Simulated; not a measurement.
**ZrN: uniaxial strain ε_zz = +4.32 %**

The parent structure is ZrN in the rock salt structure (space group Fm-3m, No. 225; a = 4.596 Å; relaxed with 0.1 eV smearing). Axes: x, y, z lie along the cube axes.

One thing is altered: the cell is stretched by 4.32 % along z with no lateral relaxation; the atoms relax in the strained cell.

Level of theory: PBE (PAW; 420 eV plane waves; no spin-orbit coupling), earlier PAW set. k-mesh 22×22×22 (Γ-centred); smearing 0.1 eV (Fermi–Dirac).

The volume per atom grows by 0.524 Å³ (12.13 Å³ → 12.66 Å³) and the space group goes from Fm-3m (No. 225) to I4/mmm (No. 139). The shortest interatomic distance is still 2.298 Å and the energy grows by 31 meV/atom. The pressure (mean of the normal stresses, compression positive) goes from zero to -8.7 GPa and the band gap stays zero. The stress (xx, yy, zz, yz, xz, xy; compression positive) comes out as (-4.3, -4.3, -17.6, 0.0, 0.0, 0.0) GPa.

Whether these cells are dynamically stable was not tested. All final runs are without spin polarisation. An odd electron count without spin: ZrN.
